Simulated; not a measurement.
Start from TiC in the rock salt structure (space group Fm-3m, No. 225).

```
TiC
1.0
    0.00000     2.16652     2.16652
    2.16652     0.00000     2.16652
    2.16652     2.16652     0.00000
C Ti
1 1
Direct
  0.00000   0.00000   0.00000
  0.50000   0.50000   0.50000
```

Cartesian axes are those of the cell as printed.

Method: Kohn–Sham DFT with the PBE functional, run with PAW and 420 eV plane waves, no spin-orbit coupling.

Base values:

- Shortest interatomic distance = 216.7 pm

It is then changed as follows: a free-standing slab of 7 layers (14 atoms, 2 a layer) is cut normal to the z axis, with 15 Å of vacuum and the in-plane cell held at bulk.

### Question
Estimate the effect on the excess energy per area of both faces, change of the spacing d12 from its bulk value of 2.167 Å, shortest interatomic distance and change of the spacing d23 from its bulk value of 2.167 Å.

### Answer
The excess energy per area of both faces (slab less bulk energy over the cell's area: twice a surface energy) is 3.3 J/m² (uncertain by up to 0.2 J/m²); the change of the spacing d12 from its bulk value of 2.167 Å is -0.6 %; the shortest interatomic distance drops by 8.92 pm to 207.7 pm; the change of the spacing d23 from its bulk value of 2.167 Å amounts to -0.3 %.

Slab and bulk use different k-meshes, which limits the precision of the excess energy. Stability against distortions was not tested. The final runs are not spin-polarised.
